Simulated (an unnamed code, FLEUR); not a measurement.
A FLEUR input for a self-consistent single point of Ca3In (Fm-3m, 4 atoms in the cell) (DFT, PBEsol, all-electron FLAPW (FLEUR), scalar-relativistic valence):

Input of the input generator:

```
Ca3In crystal
&input film=f /
0.0000000000 0.7071067812 0.7071067812
0.7071067812 0.0000000000 0.7071067812
0.7071067812 0.7071067812 0.0000000000
10.7864351029
1.0 1.0 1.0

4
20 0.2500000000 0.2500000000 0.2500000000
20 0.7500000000 0.7500000000 0.7500000000
20 0.5000000000 0.5000000000 0.5000000000
49 0.0000000000 0.0000000000 0.0000000000

&comp jspins=1 /
&exco xctyp='PBEs' /
&kpt div1=5 div2=5 div3=5 /
&end /
```

```xml
<?xml version="1.0" encoding="UTF-8" standalone="no"?>
<fleurInput fleurInputVersion="0.39">
   <comment>
      Ca3In crystal                                                                                       
   </comment>
   <calculationSetup>
      <cutoffs Kmax="3.8" Gmax="15.2" GmaxXC="15.2" numbands="0"/>
      <scfLoop itmax="80" minDistance="0.00001" maxIterBroyd="15" imix="Anderson" alpha="0.05" precondParam="0.0" spinf="2.0"/>
      <coreElectrons ctail="T" frcor="F" kcrel="0" coretail_lmax="0"/>
      <xcFunctional name="PBEs" relativisticCorrections="F"/>
      <magnetism jspins="1"/>
      <soc l_soc="F" theta="0.0" phi="0.0" spav="F"/>
      <expertModes spex="0" secvar="F"/>
      <geometryOptimization l_f="T" forcealpha="1.0" forcemix="BFGS" epsdisp="0.00001" epsforce="0.00001"/>
      <ldaU l_linMix="F" mixParam="0.05" spinf="1.0"/>
   </calculationSetup>
   <cell>
      <bzIntegration valenceElectrons="43.0" mode="hist" fermiSmearingEnergy="0.00367493">
         <kPointListSelection listName="default-1"/>
         <!-- k-points included here -->
         <xi:include xmlns:xi="http://www.w3.org/2001/XInclude" href="kpts.xml"> </xi:include>
      </bzIntegration>
      <!-- symmetry operations included here -->
      <xi:include xmlns:xi="http://www.w3.org/2001/XInclude" href="sym.xml"> </xi:include>
      <bulkLattice scale="1.0">
         <bravaisMatrix>
            <row-1>    0.0000000000000000     7.6271614062343103     7.6271614062343103</row-1>
            <row-2>    7.6271614062343103     0.0000000000000000     7.6271614062343103</row-2>
            <row-3>    7.6271614062343103     7.6271614062343103     0.0000000000000000</row-3>
         </bravaisMatrix>
      </bulkLattice>
   </cell>
   <atomSpecies>
      <species name="Calcium (Ca)" element="Ca" atomicNumber="20">
         <mtSphere radius="2.68" gridPoints="925" logIncrement="0.013"/>
         <atomicCutoffs lmax="10" lnonsphr="8"/>
         <electronConfig flipSpins="F">
            <coreConfig>(1s1/2) (2s1/2) (2p1/2) (2p3/2)</coreConfig>
            <valenceConfig>(3s1/2) (3p1/2) (3p3/2) (4s1/2)</valenceConfig>
         </electronConfig>
         <energyParameters s="4" p="4" d="3" f="4"/>
         <lo type="SCLO" l="0" n="3" eDeriv="0"/>
         <lo type="SCLO" l="1" n="3" eDeriv="0"/>
      </species>
      <species name="Indium (In)" element="In" atomicNumber="49">
         <mtSphere radius="2.68" gridPoints="925" logIncrement="0.014"/>
         <atomicCutoffs lmax="10" lnonsphr="8"/>
         <electronConfig flipSpins="F">
            <coreConfig>(1s1/2) (2s1/2) (2p1/2) (2p3/2) (3s1/2) (3p1/2) (3p3/2) (4s1/2) (3d3/2) (3d5/2) (4p1/2) (4p3/2)</coreConfig>
            <valenceConfig>(5s1/2) (4d3/2) (4d5/2) (5p1/2) (5p3/2)</valenceConfig>
            <stateOccupation state="(5p1/2)" spinUp="0.1666666666667" spinDown="0.1666666666667"/>
            <stateOccupation state="(5p3/2)" spinUp="0.3333333333333" spinDown="0.3333333333333"/>
         </electronConfig>
         <energyParameters s="5" p="5" d="5" f="4"/>
         <lo type="SCLO" l="2" n="4" eDeriv="0"/>
      </species>
   </atomSpecies>
   <atomGroups>
      <atomGroup species="Calcium (Ca)">
         <relPos label="                   1">1.000/4.000 1.000/4.000 1.000/4.000</relPos>
         <relPos label="                   2">-1.000/4.000 -1.000/4.000 -1.000/4.000</relPos>
         <force calculate="T" relaxXYZ="TTT"/>
      </atomGroup>
      <atomGroup species="Calcium (Ca)">
         <relPos label="                   3">1.000/2.000 1.000/2.000 1.000/2.000</relPos>
         <force calculate="T" relaxXYZ="TTT"/>
      </atomGroup>
      <atomGroup species="Indium (In)">
         <relPos label="                   4">.0000000000 .0000000000 .0000000000</relPos>
         <force calculate="T" relaxXYZ="TTT"/>
      </atomGroup>
   </atomGroups>
   <output dos="F" band="F" slice="F">
      <checks vchk="F" cdinf="F"/>
      <bandDOS minEnergy="-.5*Htr" maxEnergy="0.5*Htr" sigma="0.015" storeEVData="T"/>
      <vacuumDOS vacdos="F" integ="F" star="F" nstars="0" locx1="0.0" locy1="0.0" locx2="0.0" locy2="0.0" nstm="0" tworkf="0.0"/>
      <unfoldingBand unfoldBand="F" supercellX="1" supercellY="1" supercellZ="1"/>
      <plotting iplot="0" polar="F">
         <plot TwoD="T" vec1="  1.0  0.0  0.0" vec2="  0.0  1.0  0.0" vec3="  0.0  0.0  1.0" zero="  0.0  0.0  0.0" file="plot"/>
      </plotting>
      <chargeDensitySlicing numkpt="0" minEigenval="0.0" maxEigenval="0.0" nnne="0" pallst="F"/>
      <specialOutput eonly="F"/>
      <magneticCircularDichroism mcd="F" energyLo="-10.0" energyUp="0.0"/>
   </output>
  <!-- We include the file relax.xml here to enable relaxations (see documentation) -->
  <xi:include xmlns:xi="http://www.w3.org/2001/XInclude" href="relax.xml"> <xi:fallback/> </xi:include>
</fleurInput>
```

Question: Translate this input to the unnamed code.

Answer: This is the input that was run; spellings and numerical settings could be chosen otherwise.

Unnamed-code input:
```yaml
# Ca3In
crystal:
  lattice:
    - [0.000000, 4.036120, 4.036120]
    - [4.036120, 0.000000, 4.036120]
    - [4.036120, 4.036120, 0.000000]
  atoms:
    - { symbol: Ca, position_ang: [2.018060, 2.018060, 2.018060] }
    - { symbol: Ca, position_ang: [6.054180, 6.054180, 6.054180] }
    - { symbol: Ca, position_ang: [4.036120, 4.036120, 4.036120] }
    - { symbol: In, position_ang: [0.000000, 0.000000, 0.000000] }
kpoints:
  mp_grid:
    grid: [5, 5, 5]
hamiltonian:
  xc: pbesol
  pseudopotentials:
    paw: { folder: ./paw }
    kind: paw
scf:
  occupations:
    method: fermi_dirac
    width: 0.1
output:
  forces: true
  eigenvalues: true
  stress: true
```

Basis settings and potentials, where a program has them, do not carry over. This input uses DFT, PBEsol, plane waves, PAW files made with PBE.

The starting cell comes from a database of computed structures (which also holds hypothetical and non-ambient phases and stackings), without a prior relaxation at this level.
